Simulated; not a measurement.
A geometry from early in the relaxation of a 2x2 cell of the 1x1 (001) surface of tetragonal WSi2 (cut with top plane Si), relaxed from a rattled start.

```
CELL_PARAMETERS angstrom
      6.45834     0.00000     0.00000
      0.00000     6.45834     0.00000
      0.00000     0.00000    26.00000
ATOMIC_POSITIONS crystal
  Si 0.00000 0.00000 0.37698
  Si 0.00000 0.50000 0.37698
  Si 0.50000 0.00000 0.37698
  Si 0.50000 0.50000 0.37698
  W  0.25000 0.25000 0.42580
  W  0.25000 0.75000 0.42580
  W  0.75000 0.25000 0.42580
  W  0.75000 0.75000 0.42580
  Si 0.00000 0.00000 0.47544
  Si 0.00000 0.50000 0.47544
  Si 0.50000 0.00000 0.47544
  Si 0.50000 0.50000 0.47544
  Si 0.24934 0.24632 0.52446
  Si 0.25054 0.74579 0.52407
  Si 0.74787 0.24907 0.52427
  Si 0.75049 0.74794 0.52425
  W  0.00298 0.00273 0.57396
  W  0.00016 0.50357 0.57446
  W  0.50148 0.99356 0.57385
  W  0.49549 0.49826 0.57421
  Si 0.25150 0.24973 0.62230
  Si 0.24814 0.74911 0.62304
  Si 0.74904 0.25135 0.62111
  Si 0.74869 0.75035 0.62288
```

Slab: 24 atoms, 6.4 Å thick at the start (thin: gaps and levels are the slab's own); k 5x5x1, smearing 0.1 eV, dipole-corrected; one frame; no symmetry held; no spin, no spin-orbit, no U.

Q: Which of the free atoms feel forces over three tenths of the largest in PBE run with an electronic-structure code, and what are they? Held atoms (counted from 1): 1, 2, 3, 4, 5, 6, 7, 8, 9, 10, 11, 12.

A: 

```tsv
atom	Fx (eV/Å)	Fy	Fz
W19	-0.06	0.36	0.05
W20	0.35	-0.08	-0.10
W18	-0.22	-0.21	-0.17
W17	-0.22	-0.16	0.02
Si14	-0.05	0.22	0.06
Si23	0.01	-0.08	0.18
Si13	0.03	0.17	-0.06
Si21	-0.01	-0.08	0.13
Si16	0.01	0.08	0.07
```
